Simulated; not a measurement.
The parent structure is a 24-atom supercell of InCuS2 in the chalcopyrite structure (space group I-42d, No. 122) at its relaxed geometry.

```
CELL_PARAMETERS angstrom
     -2.74161     2.74161     5.52189
      2.74161    -2.74161     5.52189
     10.96646     5.48323     0.00000
ATOMIC_POSITIONS crystal
  Cu 0.58333 0.91667 0.16667
  Cu 0.25000 0.25000 0.50000
  Cu 0.91667 0.58333 0.83333
  Cu 0.00000 0.00000 0.00000
  Cu 0.66667 0.33333 0.33333
  Cu 0.33333 0.66667 0.66667
  In 0.08333 0.41667 0.16667
  In 0.75000 0.75000 0.50000
  In 0.41667 0.08333 0.83333
  In 0.50000 0.50000 0.00000
  In 0.16667 0.83333 0.33333
  In 0.83333 0.16667 0.66667
  S  0.93638 0.81362 0.15569
  S  0.60305 0.14695 0.48902
  S  0.26972 0.48028 0.82236
  S  0.48028 0.26972 0.17764
  S  0.14695 0.60305 0.51098
  S  0.81362 0.93638 0.84431
  S  0.36402 0.88598 0.01098
  S  0.03069 0.21931 0.34431
  S  0.69736 0.55264 0.67764
  S  0.55264 0.69736 0.32236
  S  0.21931 0.03069 0.65569
  S  0.88598 0.36402 0.98902
```

All numbers come from an electronic-structure code, PBEsol, PAW, cutoff 420 eV, no spin-orbit coupling.

One neutral defect a cell, atoms relaxed at fixed cell.

One change was made to it. Results:

```tsv
quantity	base	after
largest displacement of a host atom from its site in the perfect cell	–	0.08 Å
pressure	0.0 GPa	-0.9 GPa
```

Which of these changes matches the shifts?
(A) In vacancy, symmetric start
(B) Cu vacancy
(C) Tl on a In site

B, Cu vacancy. For comparison, the pressure in the other runs: In vacancy, symmetric start gives -2.0 GPa; Tl on a In site gives 0.6 GPa.

In so small a cell the defect repeats every few ångströms: this is an ordered compound, not a dilute defect. A case with no gap was solved on a k-mesh chosen for an insulator, which is coarse for it. Defects with a symmetric start kept the site's symmetry and may sit on a saddle; the others started slightly shaken. All final runs are without spin polarisation.
